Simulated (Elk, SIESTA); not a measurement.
A SIESTA input for a self-consistent single point of AuZn (P1, 2 atoms in the cell) (DFT, GGA PBE, numerical atomic orbitals DZP, PseudoDojo PBE standard norm-conserving potentials (rewritten from UPF to PSML)):

```
# files in the folder: Zn.psml Au.psml (PseudoDojo PBE standard)
SystemName  AuZn
SystemLabel AuZn

NumberOfAtoms                2
NumberOfSpecies              2
%block ChemicalSpeciesLabel
  1 30 Zn
  2 79 Au
%endblock ChemicalSpeciesLabel
LatticeConstant              1.0 Bohr
%block LatticeVectors
     5.952637293    0.000000000    0.000000000
     0.000000000    5.952637293    0.000000000
     0.000000000    0.000000000    5.952637293
%endblock LatticeVectors
AtomicCoordinatesFormat      Ang
%block AtomicCoordinatesAndAtomicSpecies
     1.533457800    1.564979850    1.562948100  1
     0.041542200    0.010020150    0.012051900  2
%endblock AtomicCoordinatesAndAtomicSpecies

XC.functional                GGA
XC.authors                   PBE
PAO.BasisSize                DZP
PAO.EnergyShift              0.01 Ry
MeshCutoff                   400 Ry
%block kgrid.MonkhorstPack
    8   0   0  0.0
    0   8   0  0.0
    0   0   8  0.0
%endblock kgrid.MonkhorstPack
OccupationFunction           MP
OccupationMPOrder            0
ElectronicTemperature        2320.9 K

MaxSCFIterations             150
SCF.Mixer.Method             Pulay
SCF.Mixer.Weight             0.25
SCF.Mixer.History            6
SCF.DM.Tolerance             1.0E-04
Diag.ParallelOverK           true
WriteForces                  true
```

**Question.** Write the same calculation as an input for Elk.

**Answer.** One input that does it (others would too):

```
tasks
  0

xctype
  20

rgkmax
  7.0

rmtscf
  0.91

stype
  0

swidth
  0.00734986

scale
  1.889726125

avec
    3.1500000000    0.0000000000    0.0000000000
    0.0000000000    3.1500000000    0.0000000000
    0.0000000000    0.0000000000    3.1500000000

sppath
  'species/'

atoms
  2   : nspecies
  'Zn.in'   : spfname
  1   : natoms; atposl, bfcmt below
  0.4868120000  0.4968190000  0.4961740000    0.0 0.0 0.0
  'Au.in'   : spfname
  1   : natoms; atposl, bfcmt below
  0.0131880000  0.0031810000  0.0038260000    0.0 0.0 0.0

ngridk
  8 8 8
```

Basis settings and potentials, where a program has them, do not carry over. This input uses DFT, PBE, all-electron FP-LAPW, Elk's shipped species files, default APW+lo basis.

The starting cell has typed, rounded lattice constants, without a prior relaxation at this level. Its atoms were displaced at random from the sites of space group no. 221.
